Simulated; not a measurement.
**1T (CdI2-type) MgBr2**

Level of theory: r²SCAN-D4 (PAW).

Cell: relaxed at this level.

```
Quantity                        Value
-------------------------  ----------
interlayer binding energy  9.0 meV/Å²
layer repeat distance         6.341 Å
gap between the layers        3.346 Å
```

Static lattice: no zero-point or thermal effects.

Computing time: very roughly 3 core-minutes.

The program is a code for electronic structure.
